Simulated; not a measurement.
**By hand: energy change on adding O to slab B from O2 (gas)**

We look at the energy change on adding O to slab B from O2 (gas). Reaction: cell B + 1/2 O2 (gas) → cell A. A negative value means that the right-hand side lies lower.

A: a slab of Zn (hcp, P6₃/mmc) cut along (0001), 37 atoms, hexagonal cell of 5.29 Å (24.2 Å²), symmetry P3m1, 20.9 Å thick under 16 Å of vacuum, in-plane vectors held at the crystal's; planes from bottom to top: Zn4 × 8 | Zn | Zn3 | O, its two faces unlike (dipole correction applied); added, foreign or displaced atoms, above the top plane: O bound to 3 Zn at 1.91 Å; against B it holds O more, on a cell with four atoms a plane. Spin state of A with PBE: run without spin.

B: a slab of Zn (hcp, P6₃/mmc) cut along (0001), 36 atoms, hexagonal cell of 5.29 Å (24.2 Å²), symmetry P-6m2, 19.6 Å thick under 16 Å of vacuum, in-plane vectors held at the crystal's; planes from bottom to top: Zn4 × 9; all atoms within 0.5 Å of the crystal's sites, so no reconstruction; spin state with PBE: run without spin.

Setting: static, neutral cells (PAW) whose structures rest at the PBE level. The program runs with its default PAW set. Other levels take these structures. The lattices are those relaxed with PBE, so at other levels the solids can be strained. Larger cells are relaxed from a start prepared with the learned potential CHGNet, on a coarser mesh till forces fall under 0.03 eV/Å, which some starts already meet. A dispersion term (D3(BJ), or D4 for r2SCAN) was computed beside these levels and is taken off wherever the name lacks it. Cell A has symmetry P3m1 and got no random move, so less symmetric positions, which may lie lower, weren't tried.

Total energies of the cells in eV, at zero smearing width. They compare only within one column; the weights balance every element.

```tsv
cell	atoms	weight	r2SCAN
A: Zn(0001) slab with O	37	+1	-120290.74205
B: Zn(0001) slab	36	−1	-119722.78829
O2 (gas)	2	−1/2	-1131.96020
```

r2SCAN: (-120290.74205) − (-119722.78829) − 1/2 × (-1131.96020) = -1.974 eV.

What follows from the r2SCAN value: Per mole of the reaction as written, -1.974 eV × 96.485 = -190.5 kJ.
